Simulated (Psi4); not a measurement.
Psi4 1.11, WB97X/def2-svpd: CC(C)=[OH+], charge +1, multiplicity 1, 11 atoms. The geometry is a generated start, not checked to be a minimum at this level.

| Quantity | Result |
|---|---|
| task | energy |
| method | wb97x |
| basis | def2-svpd |
| memory | 3 GB |
| maxiter | 100 |
| keys of the molecule block | symmetry c1 |
| scf_type | df (default) |
| guess | auto, which took SAD (default) |
| e_convergence | 1e-06 (default) |
| d_convergence | 1e-06 (default) |
| dft_radial_points | 75 (default) |
| dft_spherical_points | 302 (default) |
| basis functions | 139 |
| grid points | 236996 |

```xyz
11

C      1.3335    -0.2570     0.2702
C      0.0679     0.3019    -0.2025
C     -1.2092    -0.3229     0.1364
O      0.1449     1.3463    -0.9172
H      1.3428    -0.3167     1.3610
H      1.4494    -1.2882    -0.0705
H      2.1778     0.3377    -0.0722
H     -2.0653     0.1826    -0.3095
H     -1.3381    -0.3499     1.2218
H     -1.2153    -1.3722    -0.1678
H     -0.6884     1.7384    -1.2497
```

Charge 1 and multiplicity 1 are set for this test and not shown to be the ground state.

With the defaults (diis = true, scf_initial_accelerator = adiis, damping_percentage = 0, diis_max_vecs = 10, diis_start = 1, soscf = false, soscf_start_convergence = 0.01) it converges in 8 SCF iterations. One run each on 2 threads, with these changes:
- soscf = true, soscf_start_convergence = 0.1
- scf_initial_accelerator = none
- diis = false, scf_initial_accelerator = none, damping_percentage = 60
- soscf = true
- diis_start = 4
- damping_percentage = 60
- diis_max_vecs = 6
- diis_max_vecs = 3
- damping_percentage = 20

Q: Name the settings that don't reach the solution of the defaults.

A: No convergence: diis = false, scf_initial_accelerator = none, damping_percentage = 60 (the run ends without SCF convergence in 100 iterations). The rest reach the solution of the defaults.

```
setting                                                                SCF iterations  JK calls             end
---------------------------------------------------------------------  --------------  --------  --------------
soscf = true                                                                        5        16   same solution
soscf = true, soscf_start_convergence = 0.1                                         5        16   same solution
the defaults                                                                        8         9   same solution
scf_initial_accelerator = none                                                      8         9   same solution
diis_max_vecs = 6                                                                   8         9   same solution
diis_max_vecs = 3                                                                  10        11   same solution
diis_start = 4                                                                     10        11   same solution
damping_percentage = 20                                                            15        16   same solution
damping_percentage = 60                                                            78        79   same solution
diis = false, scf_initial_accelerator = none, damping_percentage = 60             100       101  no convergence
```

An SOSCF iteration holds several JK calls; a Hückel guess adds calls on atoms.
